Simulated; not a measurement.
Unnamed-code run on SiNi (Pm, 8 atoms in the cell): self-consistent single point.

Computed with PBE, PAW files (plane waves; the unnamed code).

```
SiNi
1.0
    5.15696     0.00000     0.00000
    0.00000     3.33126     0.00000
    0.00000     0.00000     5.58649
Si Ni
4 4
Direct
  0.82109   0.75000   0.59127
  0.17891   0.25000   0.41768
  0.67891   0.25000   0.08232
  0.32109   0.75000   0.91768
  0.50795   0.25000   0.68852
  0.49205   0.75000   0.31148
  0.99205   0.75000   0.18852
  0.00795   0.25000   0.81148
```

Reference input (self-consistent single point, DFT, PBE, plane waves, PAW files): basis.ecutwfc = 420 eV; kpoints.mp_grid.grid = 6 8 5; hamiltonian.xc = pbe; hamiltonian.pseudopotentials = {kind: paw} (the program's default PAW files); scf.occupations.method = gaussian; scf.occupations.width = 0.1 eV. This run's input differs from it in these lines:

Unnamed-code input:
```diff
@@ -18,3 +18,3 @@
   mp_grid:
-    grid: [6, 8, 5]
+    grid: [5, 7, 5]
 hamiltonian:
@@ -27,3 +27,3 @@
     method: gaussian
-    width: 0.1
+    width: 0.02
 output:
```

Log, with long lists cut:

```
SCF iter   1: F=—  HF=-25907.890474 eV  |F-HF|=—  |Δ(HF+E_count)|=         —  Δρ=9.20e-2  dr2=8.72e0  ethr=3.10e-3  ⟨swp⟩=6.7  Hψ=10864  notcnv=0
all-band conjugate gradients solve this SCF's bands
preconditioner: auto → Resta (q_TF=auto, 2.689 Å⁻¹)
SCF iter   2: F=—  HF=-25906.704341 eV  |F-HF|=—  |Δ(HF+E_count)|=    1.19e0  Δρ=3.38e-2  dr2=1.76e0  ethr=3.10e-3  ⟨swp⟩=2.6  Hψ=4386  notcnv=0  defer=171
   [... lines left out ...]
SCF iter   6: F=—  HF=-25906.159335 eV  |F-HF|=—  |Δ(HF+E_count)|=   9.70e-5  Δρ=4.75e-4  dr2=2.06e-4  ethr=1.79e-6  ⟨swp⟩=1.9  Hψ=3729  notcnv=0  defer=170
SCF iter   7: F=—  HF=-25906.159341 eV  |F-HF|=—  |Δ(HF+E_count)|=   5.32e-6  Δρ=1.55e-4  dr2=1.66e-5  ethr=2.34e-7  ⟨swp⟩=2.4  Hψ=4422  notcnv=0  defer=170
SCF iter   8: F=—  HF=-25906.159364 eV  |F-HF|=—  |Δ(HF+E_count)|=   2.30e-5  Δρ=7.08e-5  dr2=3.14e-6  ethr=1.89e-8  ⟨swp⟩=2.0  Hψ=3817  notcnv=0  defer=170
SCF iter   9: F=-25906.159363 eV  HF=-25906.159363 eV  |F-HF|=2.99e-8  |Δ(HF+E_count)|=   3.46e-7  Δρ=8.65e-6  dr2=3.92e-8  ethr=1.14e-10  ⟨swp⟩=10.2  Hψ=15135  notcnv=0
SCF 1 converged in 9 iterations: F = -25906.159363 eV  dr2 = 3.92e-8
Free energy (F): -25906.159363 eV
Internal energy: -25906.159105 eV  (E = F + TS)
E sigma→0 (E₀):  -25906.159234 eV
Entropy (-TS):   -0.000258 eV (-0.032 meV/atom)
Fermi energy:    14.804122 eV
--- Forces (eV/Å), atoms counted from 1 ---
  atom   1  Si    -0.13261613     0.00000000    -0.43820765
  atom   2  Si    -0.02400732     0.00000000    -0.07518130
  atom   3  Si     0.00812412     0.00000000     0.14840220
  atom   4  Si     0.00372211     0.00000000    -0.02090882
  atom   5  Ni     0.00377453     0.00000000     0.00064595
  atom   6  Ni     0.08125691     0.00000000     0.13547934
  atom   7  Ni    -0.05815400     0.00000000     0.07555450
  atom   8  Ni     0.11787859     0.00000000     0.17418039
--- Stress (GPa, compression-positive) ---
        1.305118       0.000000       0.055046
        0.000000       5.301337       0.000000
        0.055046       0.000000       3.369085
  P = ⅓ Tr σ = 3.3252 GPa (33.252 kbar)
  The stress holds the Pulay correction. Without it, at fixed plane waves, as pw.x and ABINIT print it: P = 3.2790 GPa
```

The run converged in 9 iterations. Against the reference run the free energy goes down by 3.4 meV/atom, the pressure goes from 3.42 to 3.33 GPa, the xx stress (positive for compression) from 3.35 to 1.31 GPa and the largest force from 0.468 to 0.458 eV/Å. The structure is the same in both runs, so these shifts are numerical: they come from the coarser k-mesh and the narrower smearing together. The single stress components of this metal aren't converged here, even though the pressure, their mean, hardly moves.

The starting cell comes from a database of computed structures (which also holds hypothetical and non-ambient phases and stackings), without a prior relaxation at this level. Its lattice was rescaled by up to half a per cent. One atom was moved a little off its site on purpose. Spin polarisation is off. With a pressure of about 3 GPa the cell is away from its equilibrium volume at this level. The unnamed code's pressure includes its estimate of the finite-basis (Pulay) stress.

Cost on one core of a shared machine: roughly 30 s.
